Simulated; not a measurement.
Take InAs in the zinc blende structure (space group F-43m, No. 216) as the base.

Space group F-43m (No. 216); a = 6.0869 Å, b = 6.0869 Å, c = 6.0869 Å, α = 90.00°, β = 90.00°, γ = 90.00°

```tsv
atom	site	symmetry	x	y	z
As	4c	-43m	0.2500	0.2500	0.2500
In	4a	-43m	0.0000	0.0000	0.0000
```
(The calculation used a cell of 2 atoms; values per cell refer to that cell.)

The other end (x = 1) is AgAs in the zinc blende structure (space group F-43m, No. 216; a hypothetical phase, not in the database extracts checked): 23.91 Å³/atom, gap zero; this end may not be an ambient phase.

Calculations: plane-wave PAW DFT at the PBEsol level (unnamed code 420 eV), no spin-orbit coupling.

Base values:

The volume per atom is 28.19 Å³ and the band gap is zero.

Perturbation: a fraction x = 0.667 of the In sites is given to Ag, ordered in a cell of 6 atoms (starting symmetry P3m1) and fully relaxed.

Tabulated Pauling electronegativity and covalent radius: In 1.78, 1.42 Å; Ag 1.93, 1.45 Å.

Starting cell:

```
CELL_PARAMETERS angstrom
     -2.93717     0.00000    -2.93717
      2.93717    -2.93717     0.00000
     -5.87434    -5.87434     5.87434
ATOMIC_POSITIONS crystal
  As 0.00000 0.00000 0.75000
  As 0.33333 0.66667 0.41667
  As 0.66667 0.33333 0.08333
  In 0.00000 0.00000 0.00000
  Ag 0.33333 0.66667 0.66667
  Ag 0.66667 0.33333 0.33333
```

Problem. What happens to the mean first-shell distances?

Solution. The mean first-shell distances amounts to In–As 2.629 Å (end compound 2.636 Å), Ag–As 2.506 Å (end compound 2.495 Å).

Problem. What does the calculation give for the mixing energy after the change?

Solution. The mixing energy comes out as +0.02 eV/atom (to 0.01 eV only: unlike meshes or grids) (against an end that may be hypothetical).

Problem. Estimate the effect on the volume per atom.

Solution. The volume per atom falls by 3.08 Å³, from 28.19 Å³ to 25.11 Å³.

Problem. Estimate the effect on the band gap.

Solution. The band gap is still zero.

Each cell is one ordered arrangement of few atoms, which overstates ordering effects compared with a random alloy. Whether these cells are dynamically stable was not tested. All final runs are without spin polarisation. A zero or small gap of InAs can be the functional's error rather than a property of the material.
